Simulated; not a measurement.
AlN under load (space group P6_3mc), PBEsol with spin-orbit coupling, rigid bands run with an electronic-structure code. Condition of this run: biaxial stress xx = yy = -2 GPa (compression positive) (the target of the relaxation). Band gap 4.00 eV, N_c = 4.20e18 cm⁻³ and N_v = 5.44e19 cm⁻³ at 300 K, conductivity masses along z (a = (3.13, 0.00, 0.00) Å; b = (-1.56, 2.71, 0.00) Å; c = (0.00, 0.00, 4.97) Å) of 0.299 mₑ (electrons) and 0.387 mₑ (holes). Take k_BT = 0.02585 eV.

Task: A film of it is 5 nm thick, with its normal along the direction named. Estimate the confinement energies in an infinite well.

Result: ħ²π²/(2m t²) = 0.376 eV·nm²/(m/mₑ × t²) gives 50.3 meV for electrons and 38.9 meV for holes, so the gap would widen to about 4.09 eV. Finite barriers and nonparabolic bands lower this, and with several valleys or bands the heaviest mass along the normal sets the lowest level, not this average.

Task: Find the intrinsic carrier density and the intrinsic Fermi level.

Result: n_i = √(N_c N_v) exp(−E_g/2k_BT) = 3.8e-15 cm⁻³ with the computed gap. PBEsol underestimates band gaps, so the real material's n_i is far lower. The level lies (k_BT/2) ln(N_v/N_c) = 33 meV from mid-gap (positive towards the conduction band). Each 0.1 eV added to the gap lowers n_i by a factor of 6.9.

Task: What thermal injection velocity √(2k_BT/πm) limits a ballistic channel along the direction named?

Result: 9.84e6 cm/s for electrons and 8.65e6 cm/s for holes, a ratio of √(m_h/m_e) = 1.14, for dilute carriers.

Rigid bands with the computed gap; masses take one relaxation time for all states.
